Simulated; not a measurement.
Start of a relaxation of (Hf,Si)O2 alloy cell Hf7O16Si (polar orthorhombic (Pca2_1) start), prepared with a machine-learned potential:

```yaml
crystal:
  lattice:
    - [5.31260, -0.09759, 0.04846]
    - [-0.18948, 10.03868, 0.24174]
    - [0.04781, 0.12131, 5.08012]
  atoms:
    - { symbol: Hf, position: [0.53614, 0.37564, 0.26773] }
    - { symbol: Si, position: [0.52211, 0.91645, 0.32363] }
    - { symbol: Hf, position: [0.97521, 0.37556, 0.76371] }
    - { symbol: Hf, position: [0.93158, 0.86243, 0.79525] }
    - { symbol: Hf, position: [0.44665, 0.13875, 0.78477] }
    - { symbol: Hf, position: [0.49260, 0.64028, 0.73407] }
    - { symbol: Hf, position: [0.00735, 0.13236, 0.29492] }
    - { symbol: Hf, position: [0.05017, 0.63811, 0.23278] }
    - { symbol: O, position: [0.87828, 0.46259, 0.11014] }
    - { symbol: O, position: [0.79677, 0.95806, 0.15538] }
    - { symbol: O, position: [0.65662, 0.47141, 0.60152] }
    - { symbol: O, position: [0.60556, 0.97161, 0.61867] }
    - { symbol: O, position: [0.11721, 0.03194, 0.64440] }
    - { symbol: O, position: [0.16810, 0.53038, 0.57687] }
    - { symbol: O, position: [0.33340, 0.01739, 0.15620] }
    - { symbol: O, position: [0.36234, 0.52041, 0.07209] }
    - { symbol: O, position: [0.26990, 0.26548, 0.51366] }
    - { symbol: O, position: [0.37522, 0.77236, 0.40219] }
    - { symbol: O, position: [0.20198, 0.25364, 0.01440] }
    - { symbol: O, position: [0.21851, 0.75607, 0.92072] }
    - { symbol: O, position: [0.69913, 0.22783, 0.03918] }
    - { symbol: O, position: [0.73885, 0.70973, 0.00228] }
    - { symbol: O, position: [0.76986, 0.23266, 0.53787] }
    - { symbol: O, position: [0.84646, 0.73884, 0.50957] }
```

Computed with PBE (plane waves to 420 eV, PAW). Spin–orbit coupling is left out. Its k-point mesh 4×2×4, Fermi–Dirac width 0.01 eV.

Held fixed: nothing of the cell; free forces relaxed under 0.03 eV/Å.

Task: What does it relax into, and how much energy is released?

Result: The energy falls by 0.076 eV, and the end has space group P1.

```yaml
crystal:
  lattice:
    - [5.29848, -0.11200, 0.04929]
    - [-0.21517, 10.10304, 0.26297]
    - [0.04822, 0.13236, 5.09517]
  atoms:
    - { symbol: Hf, position: [0.53546, 0.37494, 0.26526] }
    - { symbol: Si, position: [0.52209, 0.91442, 0.31911] }
    - { symbol: Hf, position: [0.97686, 0.37383, 0.76410] }
    - { symbol: Hf, position: [0.93716, 0.86087, 0.79084] }
    - { symbol: Hf, position: [0.45101, 0.13697, 0.78482] }
    - { symbol: Hf, position: [0.49474, 0.64018, 0.73029] }
    - { symbol: Hf, position: [0.00678, 0.13115, 0.29458] }
    - { symbol: Hf, position: [0.05023, 0.63773, 0.23338] }
    - { symbol: O, position: [0.87859, 0.46276, 0.10927] }
    - { symbol: O, position: [0.79575, 0.95876, 0.14636] }
    - { symbol: O, position: [0.65618, 0.47014, 0.60198] }
    - { symbol: O, position: [0.60708, 0.97271, 0.60939] }
    - { symbol: O, position: [0.11826, 0.03312, 0.64602] }
    - { symbol: O, position: [0.16626, 0.53206, 0.58092] }
    - { symbol: O, position: [0.33179, 0.01645, 0.15481] }
    - { symbol: O, position: [0.36563, 0.52322, 0.07717] }
    - { symbol: O, position: [0.26960, 0.26593, 0.51722] }
    - { symbol: O, position: [0.36299, 0.77410, 0.40574] }
    - { symbol: O, position: [0.20778, 0.25420, 0.01765] }
    - { symbol: O, position: [0.22100, 0.75602, 0.92287] }
    - { symbol: O, position: [0.70471, 0.22821, 0.03943] }
    - { symbol: O, position: [0.73760, 0.71205, 0.00874] }
    - { symbol: O, position: [0.76936, 0.23220, 0.53891] }
    - { symbol: O, position: [0.83309, 0.73798, 0.51315] }
```
